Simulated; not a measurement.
Pressure series in LaNiO3

The reference is LaNiO3 (space group R-3c, No. 167; a = 5.4094 Å, c = 12.9432 Å (hexagonal axes); non-magnetic).

Cell and atoms are relaxed at each pressure.

Calculations: unnamed code, PBEsol, PAW, cutoff 420 eV, no spin-orbit coupling.

Notes on the quantities. enthalpy: H = E + PV relative to the base's energy.

```csv
variant,density,shortest interatomic distance,enthalpy
base,7.46 g/cm³,1.916 Å,–
pressure −2 GPa,7.38 g/cm³,1.924 Å,-0.14 eV/atom
pressure −1 GPa,7.42 g/cm³,1.920 Å,-0.07 eV/atom
pressure 0.3 GPa,7.47 g/cm³,1.915 Å,+0.02 eV/atom
pressure 0.7 GPa,7.49 g/cm³,1.913 Å,+0.05 eV/atom
pressure 1.5 GPa,7.52 g/cm³,1.910 Å,+0.10 eV/atom
pressure 3 GPa,7.57 g/cm³,1.905 Å,+0.20 eV/atom
pressure 5 GPa,7.65 g/cm³,1.898 Å,+0.34 eV/atom
pressure 7.5 GPa,7.73 g/cm³,1.889 Å,+0.50 eV/atom
pressure 10 GPa,7.82 g/cm³,1.881 Å,+0.67 eV/atom
```

Load acts through the strain it causes; cell and atoms are relaxed under it. Whether these cells are dynamically stable was not tested. No other phases were tried under pressure. Seeded moments were not kept for the base. No Hubbard U is applied and the magnetic state is the run's own (LaNiO3 not spin-polarised; LaNiO3 non-magnetic); other magnetic orders, which need larger cells, were not tried and can change the gap. All final runs are without spin polarisation.
